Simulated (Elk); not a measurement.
Input and output of a self-consistent single point for MgCd₃ (P-6m2, 4 atoms in the cell) (Elk).

Computed with LDA (PW92), all-electron FP-LAPW, Elk's shipped species files, APW+lo basis with extra local orbitals (Elk).

```xyz
4
Lattice="3.1346 0.0000 0.0000 -1.5673 2.7146 0.0000 0.0000 0.0000 10.0384" Properties=species:S:1:pos:R:3 pbc="T T T"
Mg     0.0000     0.0000     5.0192
Cd     0.0000     0.0000     0.0000
Cd     1.5673     0.9049     7.5066
Cd     1.5673     0.9049     2.5318
```

Reference input (self-consistent single point, DFT, PBEsol, all-electron FP-LAPW, Elk's shipped species files, APW+lo basis with extra local orbitals): xctype = 22; rgkmax = 8; stype = 0; swidth = 0.00183747 Ha; ngridk = 10 10 3; tforce = true; gmaxvr = 18 1/bohr; lmaxapw = 10; lmaxo = 8; nxlo = 2; lorbcnd = true; lradstp = 2. This run's input differs from it in these lines:

```diff
@@ -2,5 +2,2 @@
   0
-
-xctype
-  22
```

Output (repeated stretches shortened):

```
│ Self-consistent loop started │
│ Loop number : 1 │
 total energy                :     -16967.4441016
│ Loop number : 2 │
 total energy                :     -16968.1138414
RMS change in Kohn-Sham potential (target) :   0.7379413195E-01 (  0.1000000000E-05)
Absolute change in total energy (target)   :   0.6697397766     (  0.1000000000E-03)
│ Loop number : 3 │
 total energy                :     -16970.1805187
RMS change in Kohn-Sham potential (target) :   0.6243734174E-01 (  0.1000000000E-05)
Absolute change in total energy (target)   :    2.234112239     (  0.1000000000E-03)
│ Loop number : 4 │
   [... lines left out ...]
Absolute change in total energy (target)   :   0.7147086399E-03 (  0.1000000000E-03)
│ Loop number : 15 │
 total energy                :     -16972.5387639
RMS change in Kohn-Sham potential (target) :   0.4164466118E-06 (  0.1000000000E-05)
Absolute change in total energy (target)   :   0.1520336882E-03 (  0.1000000000E-03)
│ Loop number : 16 │
 total energy                :     -16972.5387193
RMS change in Kohn-Sham potential (target) :   0.4640436020E-07 (  0.1000000000E-05)
Absolute change in total energy (target)   :   0.6589281838E-05 (  0.1000000000E-03)
Convergence targets achieved

│ Loop number : 17 │

Energies :
 Fermi                       :     0.217183061334
 total energy                :     -16972.5387253

Density of states at Fermi energy :    9.542709421
 (states/Hartree/unit cell)

Estimated indirect band gap :   0.6864168936E-02
 from k-point     17 to k-point     15
Estimated direct band gap   :   0.1458011371E-01
 at k-point     22

Charges :
 core                        :    92.00000000
 valence                     :    64.00000000
 interstitial                :    5.510637007
 muffin-tins (core leakage)
  species :    1 (Mg)
   atom    1                 :    10.48632636     ( -0.8881784197E-15)
  species :    2 (Cd)
   atom    1                 :    46.65042296     (  0.2472336310E-03)
   atom    2                 :    46.67630684     (  0.2474014042E-03)
   [... lines left out ...]
   total force               :     0.00000000    0.00000000    0.00052568
   total magnitude           :     0.00052568
  atom :    3
   Hellmann-Feynman          :    -0.00000000   -0.00000000    0.15344282
   IBS                       :     0.00000000    0.00000000   -0.15396850
   total force               :    -0.00000000    0.00000000   -0.00052568
   total magnitude           :     0.00052568
```

The run converged in 17 iterations. The count includes the last loop, which Elk runs after its targets are met. 

The starting cell comes from a database of computed structures (which also holds hypothetical and non-ambient phases and stackings), without a prior relaxation at this level. Values depend on the basis (sphere radii, cutoffs, local orbitals), which need not be converged. The log's line on a gap gives a spacing of levels on this mesh, which the program prints for metals too.

Cost on one core of a shared machine: roughly 4 min.
